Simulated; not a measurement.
Base system: SnS₂ in the CdI2 type structure (space group P-3m1, No. 164; a = 3.669 Å, c = 5.806 Å; layered, stacked along the Cartesian z axis). Axes: x lies along a and z along c of the hexagonal cell.

The change: biaxial strain −2.63 %, plane normal [001], relaxed out of plane (Cartesian); in-plane vectors clamped, the third vector and the atoms free.

Levels (PAW): PBE-D3(BJ) (420 eV, no spin-orbit coupling); r2SCAN (500 eV, no spin-orbit coupling); HSE06 (420 eV, scalar-relativistic without spin-orbit coupling); PBE+SOC (420 eV, spin-orbit coupling included).

One geometry, relaxed with PBE-D3(BJ), under each level:

```json
[
 {"level": "PBE-D3(BJ)", "band gap": "1.38 eV", "lowest conduction level above the VBM at special points": "L 1.42 eV; M 1.80 eV; K 1.89 eV; Γ 2.18 eV"},
 {"level": "r2SCAN", "band gap": "?", "lowest conduction level above the VBM at special points": "?"},
 {"level": "HSE06", "band gap": "2.20 eV", "lowest conduction level above the VBM at special points": "L 2.23 eV; M 2.59 eV; K 2.73 eV; Γ 3.12 eV"},
 {"level": "PBE+SOC", "band gap": "1.39 eV", "lowest conduction level above the VBM at special points": "L 1.42 eV; M 1.80 eV; K 1.89 eV; Γ 2.18 eV"}
]
```

Q: Give the withheld r2SCAN results.

A: 
- r2SCAN, band gap: 1.72 eV
- r2SCAN, lowest conduction level above the VBM at special points: L 1.75 eV; M 2.10 eV; K 2.20 eV; Γ 2.68 eV

Single points use the geometry relaxed with PBE-D3(BJ). HSE06 gaps are upper bounds (no full band path). The spin-orbit shifts are approximate. Whether these cells are dynamically stable was not tested.
